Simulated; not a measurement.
H on the N site in wurtzite GaN. These are PBE, PAW (plane waves to 420 eV) values and carry that method's errors.

Input file:

Input:
```yaml
crystal:
  lattice:
    - [9.65592231, 0.0, 0.0]
    - [0.0, 11.1496987, 0.0]
    - [0.0, 0.0, 10.4871332]
  atoms:
    - { symbol: Ga, position: [0.0028880941, 0.1638370247, 0.4957423268] }
    - { symbol: Ga, position: [-0.0029449243, 0.3336854475, 0.2447939758] }
    - { symbol: Ga, position: [0.1693544113, 0.0788301146, 0.2517380329] }
    - { symbol: Ga, position: [0.1668744724, 0.4171054849, 0.4991236362] }
    - { symbol: H, position: [-0.0060536316, 0.1672042856, 0.1870248345] }
    - { symbol: N, position: [-0.0010241027, 0.3374040307, 0.434560712] }
    - { symbol: N, position: [0.1648533859, 0.0871724793, 0.4418269531] }
    - { symbol: N, position: [0.1620604879, 0.413496939, 0.1863408939] }
    - { symbol: Ga, position: [-0.0007897849, 0.1703102454, 1.0039651161] }
    - { symbol: Ga, position: [0.0000471379, 0.3331907743, 0.7489744145] }
    - { symbol: Ga, position: [0.1667476294, 0.0831492414, 0.7489857582] }
    - { symbol: Ga, position: [0.1666994538, 0.4120510842, 1.0027594757] }
    - { symbol: N, position: [0.0006838247, 0.1661183129, 0.6881677072] }
    - { symbol: N, position: [0.0058925465, 0.3333317161, 0.9363661942] }
    - { symbol: N, position: [0.1666537607, 0.0809699498, 0.9330420247] }
    - { symbol: N, position: [0.1675772248, 0.4164956142, 0.6881587993] }
    - { symbol: Ga, position: [-0.0005148236, 0.6672217924, 0.5002223389] }
    - { symbol: Ga, position: [-0.003735117, 0.8299118785, 0.247047869] }
    - { symbol: Ga, position: [0.1658121522, 0.5836413277, 0.2499192532] }
    - { symbol: Ga, position: [0.1668597333, 0.9160645649, 0.5003613167] }
    - { symbol: N, position: [0.0006116434, 0.6671666967, 0.1878122658] }
    - { symbol: N, position: [-0.000650671, 0.8338152864, 0.4378428237] }
    - { symbol: N, position: [0.1660339303, 0.5829732715, 0.4376814656] }
    - { symbol: N, position: [0.1716529392, 0.9186253759, 0.1908873086] }
    - { symbol: Ga, position: [-0.0005901809, 0.6668043167, 0.9991701392] }
    - { symbol: Ga, position: [0.0003625253, 0.8339342911, 0.7502837013] }
    - { symbol: Ga, position: [0.1665152269, 0.5830923243, 0.750625087] }
    - { symbol: Ga, position: [0.1695881599, 0.9135601577, 1.0036376414] }
    - { symbol: N, position: [0.00077345, 0.6667141119, 0.6886582343] }
    - { symbol: N, position: [-0.0006634712, 0.8335619006, 0.9387336102] }
    - { symbol: N, position: [0.1674220425, 0.583456268, 0.938667482] }
    - { symbol: N, position: [0.1669861473, 0.9170853309, 0.6888541796] }
    - { symbol: Ga, position: [0.3333285835, 0.1659451788, 0.5002028986] }
    - { symbol: Ga, position: [0.329050804, 0.330050686, 0.2475808772] }
    - { symbol: Ga, position: [0.499897174, 0.0825918004, 0.2494924854] }
    - { symbol: Ga, position: [0.5004755654, 0.4167716664, 0.5005476388] }
    - { symbol: N, position: [0.3380203518, 0.1688677973, 0.1911201763] }
    - { symbol: N, position: [0.3330431662, 0.3330720216, 0.4389487623] }
    - { symbol: N, position: [0.5001858046, 0.0826823385, 0.4377043285] }
    - { symbol: N, position: [0.5006055586, 0.416836493, 0.1875550904] }
    - { symbol: Ga, position: [0.331205686, 0.1644104341, 0.9950074928] }
    - { symbol: Ga, position: [0.3334432675, 0.3332021565, 0.7489772879] }
    - { symbol: Ga, position: [0.4993660232, 0.0827494976, 0.7499201871] }
    - { symbol: Ga, position: [0.5004685367, 0.4159747632, 0.9997216924] }
    - { symbol: N, position: [0.3342598702, 0.1666714683, 0.6882752355] }
    - { symbol: N, position: [0.3326096175, 0.3333531191, 0.9376416036] }
    - { symbol: N, position: [0.4990679567, 0.0833289837, 0.9381773845] }
    - { symbol: N, position: [0.4995090912, 0.4170992131, 0.6876157017] }
    - { symbol: Ga, position: [0.3334142486, 0.6668895561, 0.500639502] }
    - { symbol: Ga, position: [0.3340932977, 0.8328761798, 0.2497149073] }
    - { symbol: Ga, position: [0.4991685191, 0.5834547361, 0.2494523042] }
    - { symbol: Ga, position: [0.5007284279, 0.9162158344, 0.5000566772] }
    - { symbol: N, position: [0.3325010099, 0.6670264206, 0.1882357914] }
    - { symbol: N, position: [0.3333937829, 0.8333669454, 0.4373263574] }
    - { symbol: N, position: [0.5008571856, 0.5836356328, 0.4382835112] }
    - { symbol: N, position: [0.5003479206, 0.9169670944, 0.1889112765] }
    - { symbol: Ga, position: [0.3329017255, 0.6666872553, 1.0005783738] }
    - { symbol: Ga, position: [0.3334972795, 0.8338810229, 0.7492058987] }
    - { symbol: Ga, position: [0.4992201478, 0.5834691265, 0.7493707009] }
    - { symbol: Ga, position: [0.5009071638, 0.9165518713, 0.9996633116] }
    - { symbol: N, position: [0.3342184249, 0.6667399426, 0.6884394878] }
    - { symbol: N, position: [0.333561922, 0.8327419107, 0.9387267964] }
    - { symbol: N, position: [0.5000800211, 0.5841367621, 0.9381437705] }
    - { symbol: N, position: [0.4999466336, 0.9172138584, 0.6888109793] }
    - { symbol: Ga, position: [0.6659595253, 0.1667723324, 0.4992703725] }
    - { symbol: Ga, position: [0.6676419692, 0.3281335171, 0.2509859678] }
    - { symbol: Ga, position: [0.832252897, 0.0885102031, 0.2510223504] }
    - { symbol: Ga, position: [0.8331384072, 0.4159631625, 0.4994374159] }
    - { symbol: N, position: [0.6618972577, 0.1673626935, 0.191773844] }
    - { symbol: N, position: [0.6666645701, 0.3335951421, 0.4389938038] }
    - { symbol: N, position: [0.8369888107, 0.0857054958, 0.4420607164] }
    - { symbol: N, position: [0.8274757184, 0.4149738466, 0.1888191882] }
    - { symbol: Ga, position: [0.6711601488, 0.1692690352, 1.0026394965] }
    - { symbol: Ga, position: [0.6661003003, 0.3331991052, 0.7504844756] }
    - { symbol: Ga, position: [0.8325459016, 0.0834245582, 0.7502668215] }
    - { symbol: Ga, position: [0.8286623905, 0.4197889065, 0.9980242225] }
    - { symbol: N, position: [0.6667836179, 0.1673103261, 0.6876754654] }
    - { symbol: N, position: [0.6670131124, 0.3328062663, 0.938748317] }
    - { symbol: N, position: [0.8293572257, 0.0805560346, 0.934924444] }
    - { symbol: N, position: [0.8334998203, 0.4160664158, 0.6887349522] }
    - { symbol: Ga, position: [0.6665369428, 0.6659489493, 0.499443891] }
    - { symbol: Ga, position: [0.6664799362, 0.8334397388, 0.248984847] }
    - { symbol: Ga, position: [0.8327087876, 0.5836751898, 0.2503411974] }
    - { symbol: Ga, position: [0.8330636469, 0.917431621, 0.4997023746] }
    - { symbol: N, position: [0.6668903701, 0.6674433645, 0.1882922259] }
    - { symbol: N, position: [0.66664889, 0.8337856731, 0.4388926087] }
    - { symbol: N, position: [0.8336015229, 0.5833943358, 0.4390013399] }
    - { symbol: N, position: [0.8305158312, 0.9142221486, 0.1925693602] }
    - { symbol: Ga, position: [0.6668293413, 0.6661999111, 0.9991340747] }
    - { symbol: Ga, position: [0.6663626885, 0.8331013733, 0.7490451258] }
    - { symbol: Ga, position: [0.8332454377, 0.5826155088, 0.7502020362] }
    - { symbol: Ga, position: [0.8359390556, 0.9189509719, 1.0044092159] }
    - { symbol: N, position: [0.6665563905, 0.6673911949, 0.6885464092] }
    - { symbol: N, position: [0.6662686734, 0.8327108555, 0.9377767795] }
    - { symbol: N, position: [0.8337820898, 0.5826550479, 0.9383957914] }
    - { symbol: N, position: [0.8327636348, 0.9162260227, 0.6886738243] }
  host:
    repeats: [3, 2, 2]
    atoms:
      - { symbol: Ga, position: [0.0, 0.3333333, 0.9996361] }
      - { symbol: Ga, position: [0.0, 0.6666667, 0.499636] }
      - { symbol: Ga, position: [0.5, 0.1666667, 0.499636] }
      - { symbol: Ga, position: [0.5, 0.8333333, 0.9996361] }
      - { symbol: N, position: [0.0, 0.3333333, 0.376364] }
      - { symbol: N, position: [0.0, 0.6666667, 0.876364] }
      - { symbol: N, position: [0.5, 0.1666667, 0.876364] }
      - { symbol: N, position: [0.5, 0.8333333, 0.376364] }
basis:
  ecutwfc: 420
  ecutrho_ratio: 4
  xc_grid: 2
kpoints:
  mp_grid: { grid: [2, 2, 2], shift: [0.5, 0.5, 0.5] }
hamiltonian:
  xc: pbe
  dispersion: none
  pseudopotentials: { paw: { folder: ./paw }, kind: paw }
total_charge: 2
scf:
  n_extra_bands: 34
  occupations: { method: fermi_dirac, width: 0.01 }
relax:
  f_tol: 0.02
  max_steps: 90
checkpoint:
  write: qp2m0.run
  write_every: 1000
output:
  forces: true
  charged_corrections:
    epsilon: [5.949, 5.949, 6.135]
    static_epsilon: [10.493, 10.493, 11.66]
    defect_position: [0.0, 0.166667, 0.188182]
```

Output (later SCF tables left out, long numbers rounded):

```
Relaxation: its limit of steps is 90 (relax.max_steps)
WARN dft: RAYON_NUM_THREADS=8 ignored (pool sized by the plan → 8); use --threads N
Pseudopotentials: kind: paw
Pseudopotential: Ga, paw, valence charge 13
Pseudopotential: H, paw, valence charge 1
Pseudopotential: N, paw, valence charge 5
Functional definition: PBE
Crystal: 96 atoms, lattice volume = 1129.051 Å³
Basis set: ecut = 420 eV, 22103 PW (Γ), exchange–correlation on 144×150×144 points (8 copies of the dense FFT grid, shifted against one another)
Bands: 463, of which v1, the nominal top of the filled ones, is band 429 counted from 1 (428 counted from 0)
Symmetry: 1 space group operations
Space group: P1 (ITA 1), of the structure as read, at distance tolerance 1.0e-4 Å
k-points: 4 of 8 (time reversal used)
Initial density: superposition of atomic densities (chi_scale 0.1, normalization cell, long waves kept (reshape's long-wave potential 0.29 eV rms))
Initial wavefunctions: pseudopotential atomic-orbital guess
Eigensolver: davidson
Functional: x = pbe(κ = 0.804, μ = 0.219515), c = pbe(β = 0.066725)
SCF iter   1: F=—  HF=-199742.186378 eV  |F-HF|=—  |Δ(HF+E_count)|=         —  Δρ=1.14e-1  dr2=1.22e2  ethr=3.10e-3  ⟨swp⟩=4.0  Hψ=5919  notcnv=0  defer=75
all-band conjugate gradients solve this SCF's bands
preconditioner: auto → Resta (q_TF=auto, 2.606 Å⁻¹)
SCF iter   2: F=—  HF=-199711.552915 eV  |F-HF|=—  |Δ(HF+E_count)|=    3.06e1  Δρ=4.79e-2  dr2=1.42e1  ethr=3.10e-3  ⟨swp⟩=3.0  Hψ=4032  notcnv=0  defer=120
SCF iter   3: F=—  HF=-199708.489627 eV  |F-HF|=—  |Δ(HF+E_count)|=    3.06e0  Δρ=1.81e-2  dr2=2.88e0  ethr=1.65e-3  ⟨swp⟩=2.0  Hψ=2304  notcnv=0  defer=120
SCF iter   4: F=—  HF=-199708.024173 eV  |F-HF|=—  |Δ(HF+E_count)|=   4.65e-1  Δρ=3.46e-3  dr2=1.60e-1  ethr=3.36e-4  ⟨swp⟩=3.0  Hψ=3464  notcnv=0  defer=120
SCF iter   5: F=—  HF=-199708.102075 eV  |F-HF|=—  |Δ(HF+E_count)|=   7.79e-2  Δρ=3.26e-3  dr2=6.82e-2  ethr=1.87e-5  ⟨swp⟩=3.0  Hψ=3476  notcnv=0  defer=120
SCF iter   6: F=—  HF=-199708.095502 eV  |F-HF|=—  |Δ(HF+E_count)|=   6.57e-3  Δρ=4.26e-4  dr2=1.66e-3  ethr=7.95e-6  ⟨swp⟩=2.0  Hψ=3464  notcnv=0  defer=120
SCF iter   7: F=—  HF=-199708.099305 eV  |F-HF|=—  |Δ(HF+E_count)|=   3.80e-3  Δρ=2.36e-4  dr2=6.12e-4  ethr=1.93e-7  ⟨swp⟩=2.0  Hψ=3464  notcnv=0  defer=120
SCF iter   8: F=—  HF=-199708.099436 eV  |F-HF|=—  |Δ(HF+E_count)|=   1.31e-4  Δρ=9.88e-5  dr2=9.55e-5  ethr=7.13e-8  ⟨swp⟩=2.0  Hψ=3448  notcnv=0  defer=120
[...]
  atom  31  N      0.00092408     0.00125903    -0.00167071
  atom  32  N      0.00026713    -0.00396169    -0.00096579
  atom  33  Ga    -0.00047478    -0.00449051    -0.00308027
  atom  34  Ga     0.00331005    -0.00244750    -0.00800510
  atom  35  Ga    -0.00322922     0.00279359    -0.00566700
  atom  36  Ga     0.00077640    -0.00467348    -0.00356278
  atom  37  N      0.00835192    -0.00071020     0.00133974
  atom  38  N      0.00130391     0.00426908     0.00599472
  atom  39  N      0.00052480    -0.00181943     0.00298728
  atom  40  N     -0.00017917     0.00146544     0.00050665
  atom  41  Ga     0.00031399    -0.00522940     0.00566409
  atom  42  Ga    -0.00205175    -0.00408725     0.00462612
  atom  43  Ga    -0.00016945     0.00428024     0.00297232
  atom  44  Ga     0.00206817     0.00132894     0.00235969
  atom  45  N      0.00243808     0.00277284    -0.00205800
  atom  46  N     -0.00056728     0.00143602    -0.00293369
  atom  47  N      0.00081025    -0.00116263    -0.00241158
  atom  48  N     -0.00054141     0.00338348     0.00077471
  atom  49  Ga     0.00065364     0.00205767    -0.00271582
  atom  50  Ga    -0.00299292     0.00461470    -0.00522026
  atom  51  Ga     0.00054236     0.00037440    -0.00497822
  atom  52  Ga     0.00044059     0.00439393     0.00164139
  atom  53  N      0.00101686    -0.00431114     0.00032341
  atom  54  N      0.00087317    -0.00390656     0.00187432
  atom  55  N     -0.00062352     0.00248126     0.00431526
  atom  56  N      0.00029185    -0.00448295     0.00145279
  atom  57  Ga    -0.00120398     0.00340220     0.00081433
  atom  58  Ga    -0.00247409     0.00359534     0.00195291
  atom  59  Ga     0.00090932    -0.00061781     0.00114930
  atom  60  Ga     0.00071749     0.00154575    -0.00186962
  atom  61  N      0.00038967    -0.00073497     0.00044416
  atom  62  N      0.00217238    -0.00343612    -0.00141984
  atom  63  N     -0.00053498    -0.00024365    -0.00270288
  atom  64  N     -0.00128593    -0.00387098    -0.00041183
  atom  65  Ga     0.00050252    -0.00268232    -0.00261926
  atom  66  Ga    -0.00292953     0.00174545    -0.00491978
  atom  67  Ga     0.00392423    -0.00603264    -0.00333801
  atom  68  Ga    -0.00372648     0.00056301    -0.00230662
  atom  69  N     -0.00004468    -0.00048222     0.00062690
  atom  70  N     -0.00194837     0.00400806     0.00393514
  atom  71  N      0.00082843     0.00183098     0.00038584
  atom  72  N      0.00098745    -0.00389412    -0.00069246
  atom  73  Ga    -0.00049045    -0.00332058     0.00200681
  atom  74  Ga     0.00219638    -0.00411788     0.00160418
  atom  75  Ga    -0.00555286    -0.00304884     0.01055257
  atom  76  Ga     0.00036066    -0.00025154     0.00104379
  atom  77  N     -0.00160715     0.00228212    -0.00176247
  atom  78  N      0.00051643     0.00110337    -0.00212864
  atom  79  N     -0.00367063     0.00066070    -0.01029865
  atom  80  N     -0.00155798     0.00130538    -0.00196346
  atom  81  Ga     0.00036083     0.00247021    -0.00223842
  atom  82  Ga     0.00174498     0.00238651    -0.00456585
  atom  83  Ga     0.00110817     0.00337653    -0.00214339
  atom  84  Ga    -0.00035398     0.00150009    -0.00152371
  atom  85  N     -0.00071623    -0.00397773     0.00082693
  atom  86  N     -0.00137669    -0.00285325     0.00210460
  atom  87  N      0.00039774     0.00052434     0.00223371
  atom  88  N     -0.00646116    -0.00501867    -0.00025858
  atom  89  Ga     0.00174131     0.00314969     0.00091833
  atom  90  Ga     0.00308928     0.00339830     0.00365055
  atom  91  Ga     0.00103357    -0.00297718     0.00129335
  atom  92  Ga     0.00030722     0.00116214     0.00242847
  atom  93  N     -0.00105029    -0.00104073     0.00026401
  atom  94  N     -0.00152464    -0.00195777    -0.00155562
  atom  95  N     -0.00079163     0.00096412    -0.00209552
  atom  96  N      0.00037847    -0.00261824    -0.00211558
  max |Σ_I F_I| component: 1.11e-4 eV/Å
--- Charged-cell corrections in eV (Makov–Payne, q = +2.000 e, ε = [10.493, 10.493, 11.660]) ---
  F (periodic)     = -199710.502899  (uncorrected; the corrections below are reported, never added to it)
  E_corr1          = +0.717739  (monopole, q²α_M/2ε̄L, of the cell on which ε is isotropic)
  F Makov-Payne    = -199709.785159  (F + E_corr1; no measured alignment; for a localised charge, not one spread in a band: unchecked)
  no potential alignment in this run, which stands beside a crystal …
--- Band table (eV) ---
--- Relaxed structure (6 steps of the walk, 6 accepted, 0 SCFs on fresh bases) ---
  F+E_penalty+E_count = -199710.50289867 eV   max|allowed force component| = 1.400e-2 eV/Å
  atoms:
    - { symbol: Ga, position: [-0.000192, 0.166518, 0.500647] }
    - { symbol: Ga, position: [-0.000252, 0.351350, 0.257497] }
    - { symbol: Ga, position: [0.180758, 0.075484, 0.256227] }
    - { symbol: Ga, position: [0.168913, 0.417781, 0.501285] }
    - { symbol: H, position: [-0.000813, 0.160455, 0.203424] }
    - { symbol: N, position: [-0.000169, 0.333159, 0.439397] }
    - { symbol: N, position: [0.166254, 0.083366, 0.439063] }
    - { symbol: N, position: [0.166823, 0.415575, 0.187721] }
    - { symbol: Ga, position: [-0.000196, 0.166444, 0.968534] }
    - { symbol: Ga, position: [-0.000173, 0.335847, 0.746190] }
    - { symbol: Ga, position: [0.168882, 0.081851, 0.746039] }
    - { symbol: Ga, position: [0.168086, 0.417367, 0.998796] }
    - { symbol: N, position: [-0.000152, 0.166668, 0.689624] }
    - { symbol: N, position: [-0.000177, 0.334375, 0.938649] }
    - { symbol: N, position: [0.167764, 0.082490, 0.938450] }
    - { symbol: N, position: [0.167031, 0.417022, 0.688534] }
    - { symbol: Ga, position: [-0.000161, 0.665908, 0.500526] }
    - { symbol: Ga, position: [-0.000186, 0.832185, 0.251149] }
    - { symbol: Ga, position: [0.167357, 0.585649, 0.250472] }
    - { symbol: Ga, position: [0.166415, 0.914213, 0.500909] }
    - { symbol: N, position: [-0.000168, 0.666569, 0.188119] }
    - { symbol: N, position: [-0.000162, 0.832868, 0.438369] }
    - { symbol: N, position: [0.166569, 0.583131, 0.438013] }
    - { symbol: N, position: [0.165425, 0.916772, 0.187695] }
    - { symbol: Ga, position: [-0.000166, 0.666094, 0.999535] }
    - { symbol: Ga, position: [-0.000161, 0.832571, 0.749876] }
    - { symbol: Ga, position: [0.166779, 0.584184, 0.750017] }
    - { symbol: Ga, position: [0.166426, 0.914745, 0.998886] }
    - { symbol: N, position: [-0.000162, 0.666491, 0.688344] }
    - { symbol: N, position: [-0.000162, 0.833049, 0.938296] }
    - { symbol: N, position: [0.166435, 0.583083, 0.938429] }
    - { symbol: N, position: [0.166645, 0.915966, 0.688282] }
    - { symbol: Ga, position: [0.334881, 0.167871, 0.501029] }
    - { symbol: Ga, position: [0.334218, 0.334069, 0.251477] }
    - { symbol: Ga, position: [0.499989, 0.082262, 0.250499] }
    - { symbol: Ga, position: [0.499845, 0.417610, 0.500605] }
    - { symbol: N, position: [0.331934, 0.167419, 0.187741] }
    - { symbol: N, position: [0.333395, 0.333374, 0.438562] }
    - { symbol: N, position: [0.499841, 0.083401, 0.437846] }
    - { symbol: N, position: [0.499807, 0.416214, 0.188109] }
    - { symbol: Ga, position: [0.334301, 0.167592, 0.998758] }
    - { symbol: Ga, position: [0.333794, 0.333731, 0.750008] }
    - { symbol: Ga, position: [0.499856, 0.082555, 0.750078] }
    - { symbol: Ga, position: [0.499813, 0.417307, 0.999593] }
    - { symbol: N, position: [0.333745, 0.166808, 0.688412] }
    - { symbol: N, position: [0.333216, 0.333269, 0.938426] }
    - { symbol: N, position: [0.499825, 0.083344, 0.938716] }
    - { symbol: N, position: [0.499840, 0.416586, 0.688392] }
    - { symbol: Ga, position: [0.333586, 0.666555, 0.500314] }
    - { symbol: Ga, position: [0.334821, 0.831665, 0.250341] }
    - { symbol: Ga, position: [0.499854, 0.583038, 0.250279] }
    - { symbol: Ga, position: [0.499853, 0.916324, 0.500382] }
    - { symbol: N, position: [0.333345, 0.666373, 0.187588] }
    - { symbol: N, position: [0.333170, 0.833422, 0.437897] }
    - { symbol: N, position: [0.499847, 0.583431, 0.438029] }
    - { symbol: N, position: [0.499847, 0.916857, 0.188033] }
    - { symbol: Ga, position: [0.333503, 0.666468, 0.999028] }
    - { symbol: Ga, position: [0.333911, 0.832635, 0.749837] }
    - { symbol: Ga, position: [0.499841, 0.583373, 0.749813] }
    - { symbol: Ga, position: [0.499841, 0.916270, 0.999449] }
    - { symbol: N, position: [0.333268, 0.666564, 0.688192] }
    - { symbol: N, position: [0.333131, 0.833427, 0.938304] }
    - { symbol: N, position: [0.499840, 0.583270, 0.938116] }
    - { symbol: N, position: [0.499852, 0.916684, 0.688269] }
    - { symbol: Ga, position: [0.664856, 0.167839, 0.500967] }
    - { symbol: Ga, position: [0.665400, 0.334048, 0.251434] }
    - { symbol: Ga, position: [0.819749, 0.075945, 0.255954] }
    - { symbol: Ga, position: [0.830739, 0.417792, 0.501286] }
    - { symbol: N, position: [0.667811, 0.167416, 0.187749] }
    - { symbol: N, position: [0.666278, 0.333370, 0.438546] }
    - { symbol: N, position: [0.833469, 0.083381, 0.439014] }
    - { symbol: N, position: [0.832743, 0.415677, 0.187709] }
    - { symbol: Ga, position: [0.665358, 0.167586, 0.998794] }
    - { symbol: Ga, position: [0.665876, 0.333724, 0.750032] }
    - { symbol: Ga, position: [0.830791, 0.081858, 0.746013] }
    - { symbol: Ga, position: [0.831571, 0.417384, 0.998798] }
    - { symbol: N, position: [0.665933, 0.166818, 0.688376] }
    - { symbol: N, position: [0.666434, 0.333272, 0.938434] }
    - { symbol: N, position: [0.831863, 0.082479, 0.938392] }
    - { symbol: N, position: [0.832627, 0.417030, 0.688528] }
    - { symbol: Ga, position: [0.666096, 0.666580, 0.500304] }
    - { symbol: Ga, position: [0.664984, 0.831810, 0.250331] }
    - { symbol: Ga, position: [0.832277, 0.585692, 0.250470] }
    - { symbol: Ga, position: [0.833268, 0.914293, 0.500857] }
    - { symbol: N, position: [0.666318, 0.666454, 0.187597] }
    - { symbol: N, position: [0.666534, 0.833439, 0.437891] }
    - { symbol: N, position: [0.833105, 0.583144, 0.438015] }
    - { symbol: N, position: [0.834326, 0.916888, 0.187713] }
    - { symbol: Ga, position: [0.666167, 0.666490, 0.999040] }
    - { symbol: Ga, position: [0.665796, 0.832641, 0.749824] }
    - { symbol: Ga, position: [0.832897, 0.584190, 0.750018] }
    - { symbol: Ga, position: [0.833264, 0.914767, 0.998921] }
    - { symbol: N, position: [0.666411, 0.666569, 0.688188] }
    - { symbol: N, position: [0.666555, 0.833434, 0.938302] }
    - { symbol: N, position: [0.833232, 0.583097, 0.938426] }
    - { symbol: N, position: [0.833049, 0.915969, 0.688259] }
```
